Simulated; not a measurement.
**BaTiO3, response to strain**

The reference is BaTiO$_{3}$ (space group P4mm, No. 99; a = 3.985 Å, c = 4.201 Å). Axes: x, y, z lie along a, b, c of the conventional cell.

Strains are applied to the cell and any free atomic positions relax.

All numbers come from PBE, scalar-relativistic without spin-orbit coupling.

Candidates:
(a) isotropic strain −2.34 %
(b) strain tensor (xx, yy, zz, yz, xz, xy) = (+0.23, −0.63, +1.02, +1.33, +0.32, −1.00) %
(c) uniaxial strain ε_yy = −2.96 %

Notes on the quantities. energy relative to the base: free energy F.

Question: Order them by energy relative to the base, lowest first.

Answer: (b) strain tensor (xx, yy, zz, yz, xz, xy) = (+0.23, −0.63, +1.02, +1.33, +0.32, −1.00) % (+3.7 meV/atom), (c) uniaxial strain ε_yy = −2.96 % (+10 meV/atom), (a) isotropic strain −2.34 % (+28 meV/atom)

Stability against distortions was not tested. All final runs are without spin polarisation.
